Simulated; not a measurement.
# MgSe: pressure series

The parent structure is MgSe in the rock salt structure (space group Fm-3m, No. 225; a = 5.508 Å).

Cell and atoms are relaxed at each pressure.

Computed with plane-wave PAW DFT at the PBE level (unnamed code 420 eV), no spin-orbit coupling, earlier PAW set.

| pressure (GPa) | band gap (eV) |
|---|---|
| -2 | 1.71 |
| -1 | 1.74 |
| 0 | 1.77 |
| 0.3 | ? |
| 0.7 | 1.79 |
| 1.5 | 1.81 |
| 3 | 1.85 |
| 7.5 | 1.94 |
| 10 | 1.98 |

**Question.** Fit E_g = E₀ + αP + βP² to the rows shown and predict the withheld row.

**Answer.** Least squares on the printed values gives E₀ = 1.77 eV, α = 28.5 meV/GPa, β = -0.76 meV/GPa² (largest residual 0.00 eV); this predicts 1.78 eV, and the run gives 1.78 eV, in agreement.

Load acts through the strain it causes; cell and atoms are relaxed under it. Stability against distortions was not tested. No other phases were tried under pressure.
